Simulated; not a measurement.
Mg on the 1x1 (100) surface of rock-salt ZrN (cut with top plane N + Zr), one in a 2x2 cell, energies for each (42.2 Å²). Energies are against an atom of hcp Mg, without zero-point or thermal terms; each row is named by its start.

Host crystal: rock-salt ZrN, a metal or without a clear band gap (PBE).

Method: PBE (plane waves to 420 eV, PAW).

Slab: 33 atoms, 7.0 Å thick at the start under the adsorbate (thin: gaps and levels are the slab's own); k 5x5x1, smearing 0.1 eV, dipole-corrected; 16 atoms held, the rest relaxed; each run with such symmetry as its start has; no spin, no spin-orbit, no U, no dispersion correction.

A negative adsorption energy means that the adsorbate is more stable on the surface than in its reference. Starts that drift may end in the same place. Heights count from the host atoms within 0.3 Å of the top one.

| starting site | E_ads (eV) | height (Å) | nearest host atom (Å) | bonded to | Δ work function (eV) | lateral drift (Å) |
|---|---|---|---|---|---|---|
| top N | 0.72 | 2.29 | N 2.27 | N + 4 Zr | 1.47 | 0.0 |
| top Zr | 1.16 | 3.22 | Zr 3.25 | Zr | 0.34 | 0.0 |
| hollow N-N-Zr-Zr | 1.05 | 2.82 | N 3.22 | 2 Zr | 0.73 | 0.0 |
| bridge N-Zr (span 2.3 Å) | 0.72 | 2.28 | N 2.27 | N + 4 Zr | 1.48 | 1.1 |
